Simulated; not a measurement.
Take KNbO$_{3}$ (space group P4mm, No. 99; a = 3.9753 Å, c = 4.1075 Å) as the base. Axes: x, y, z lie along a, b, c of the conventional cell.

The values are results of r2SCAN, scalar-relativistic without spin-orbit coupling, not measurements.

Modification: an isotropic linear strain of −2.81 %; the atoms relax in the strained cell.

Question: Predict the stress tensor and what it implies for the stiffness.

Answer: Stress of the strained cell less that of the base (GPa, compression positive):
```
  18.95    0.00    0.00
   0.00   18.95    0.00
   0.00    0.00   12.21
```

Then B = −ΔP/(ΔV/V₀) with ΔV/V₀ = -0.0820 gives secant stiffness values (nonlinear terms included at this strain): B (at held cell shape, above the free-shape value) ≈ 204 GPa.

As a check, the harmonic strain energy −½ V₀ Δσ:ε is 57 meV/atom; the computed energy rise is 50 meV/atom.

No phonon test of stability was made. This is not the structure that KNbO3 has at room temperature and ambient pressure.
